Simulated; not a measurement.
```yaml
crystal:
  lattice:
    - [4.68658, 0.00000, 0.00000]
    - [-2.34329, 4.05870, 0.00000]
    - [0.00000, 0.00000, 19.19296]
  atoms:
    - { symbol: In, position: [0.00000, 0.00000, 0.00023] }
    - { symbol: Sb, position: [0.00000, 0.00000, 0.15048] }
    - { symbol: In, position: [0.66667, 0.33333, 0.20056] }
    - { symbol: Sb, position: [0.66667, 0.33333, 0.35010] }
    - { symbol: In, position: [0.33333, 0.66667, 0.40013] }
    - { symbol: Sb, position: [0.33333, 0.66667, 0.54977] }
    - { symbol: In, position: [0.00000, 0.00000, 0.59981] }
    - { symbol: Sb, position: [0.00000, 0.00000, 0.74937] }
    - { symbol: In, position: [0.66667, 0.33333, 0.79963] }
    - { symbol: Sb, position: [0.66667, 0.33333, 0.94992] }
```

These are PBE (plane waves to 420 eV, PAW) values and carry that method's errors. Scalar-relativistic, without spin–orbit coupling; with elements this heavy it can move edges by tenths of an eV. Its k-point mesh 12×12×3, Fermi–Dirac width 0.01 eV.

Which polytype is this, and how does it compare with the cubic form?

InSb 5H (hccch), stacking ACBAC, hexagonality 40 %, space group P3m1 (a stacking that need not occur in nature); +4.4 meV/atom against 3C, layer spacing over a = 0.8191 (ideal 0.8165), PBE gap 0.00 eV.
